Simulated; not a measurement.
The reference is an 8-atom supercell of ZrN in the rock salt structure (space group Fm-3m, No. 225; a = 4.5862 Å) at its relaxed geometry.

The values are results of r2SCAN (PAW, no spin-orbit coupling), not measurements.

One neutral defect a cell, atoms relaxed at fixed cell.

One change was made to it. Results:

The pressure stays essentially unchanged (-0.1 GPa against 0.0 GPa); the largest displacement of a host atom from its site in the perfect cell comes out as 0.00 Å.

Task: What was done to the base?
A) N vacancy
B) Zr interstitial (started 1.79 Å from the nearest host atom)
C) H interstitial (started 1.99 Å from the nearest host atom)

Result: A, N vacancy. For comparison, the pressure in the other runs: H interstitial (started 1.99 Å from the nearest host atom) gives 7.3 GPa; Zr interstitial (started 1.79 Å from the nearest host atom) gives 82.2 GPa.

The cell is small, so the values are those of an ordered compound at a high defect concentration; dilute-limit values will differ. The final runs are not spin-polarised. An odd electron count without spin: Zr4N3, ZrN and Zr4HN4.
